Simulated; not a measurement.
Band offsets of GaP less AlP at a (001) junction, both in the zinc blende type on the lattice of Si strained by -3 %, plain interfaces, from a 6/6 superlattice relaxed at PBE. Every level ran on that geometry; hybrids on coarser meshes.

Levels used, each named beside its values: PBE (plane waves to 420 eV, PAW); HSE06 (plane waves to 420 eV, PAW); HSE06 with spin-orbit coupling (plane waves to 420 eV, PAW). Geometries and values that name no level are of the first. Values not marked SOC have no spin–orbit coupling; PBE gaps are too small against experiment. Its k-point mesh 6×6×1, Fermi–Dirac width 0.01 eV. HSE06 ran on meshes of its own (5×5×4, 5×5×1, 5×5×3); its edges and gaps are taken over the mesh and over extra points off it, mostly where PBE has its edges.

```
level                     valence offset (eV)  conduction offset (eV)  alignment
------------------------  -------------------  ----------------------  ---------
PBE                                     +0.53                   +0.47    type II
HSE06 edges, PBE line-up                    …                       …          …
HSE06                                       …                       …          –
HSE06+SOC                                   …                       …          …
```

### Question
Complete the blanks.

### Answer

- HSE06 edges, PBE line-up, valence offset (eV): +0.57
- HSE06 edges, PBE line-up, conduction offset (eV): +0.50
- HSE06 edges, PBE line-up, alignment: type II
- HSE06, valence offset (eV): +0.57
- HSE06, conduction offset (eV): +0.50
- HSE06+SOC, valence offset (eV): +0.58
- HSE06+SOC, conduction offset (eV): +0.50
- HSE06+SOC, alignment: type II

Against the last row, PBE's valence offset differs by -0.05 eV and its conduction offset by -0.03 eV (PBE less that row).
